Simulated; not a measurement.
The reference is AlSb in the zinc blende structure (space group F-43m, No. 216; a = 6.157 Å).

The change: hydrostatic tension (pressure −2 GPa).

Levels (PAW): PBEsol (420 eV, without spin-orbit coupling); r2SCAN (500 eV, spin-orbit coupling left out).

The geometry is relaxed with PBEsol.

```
Item                                       Result
--------------------  ---------------------------
PBEsol electron mass              0.072 mₑ (at Γ)
PBEsol band gap                           1.16 eV
PBEsol hole mass      0.071, 0.37, 0.37 mₑ (at Γ)
PBEsol gap character                  direct at Γ
```

With r2SCAN at the same geometry, the electron mass becomes 1.0 mₑ along k, 0.22 mₑ across (off the special points) (PBEsol: 0.072 mₑ (at Γ)); the band gap increases by 0.38 eV (1.16 eV → 1.54 eV); the hole mass (degenerate bands, along [100]) becomes 0.096, 0.36, 0.36 mₑ (at Γ) (PBEsol: 0.071, 0.37, 0.37 mₑ (at Γ)); the gap character becomes indirect, Γ → Γ–X (85 % along) (PBEsol: direct at Γ).

Single points use the geometry relaxed with PBEsol. Their cutoffs differ, which shifts pressures a little. Spin-orbit coupling, missing from the scalar runs, can matter with Sb. Load acts through the strain it causes; cell and atoms are relaxed under it. Effective masses come from finite differences of ±0.01 Å⁻¹. Along k means along the line from Γ to the band edge. Whether these cells are dynamically stable was not tested.
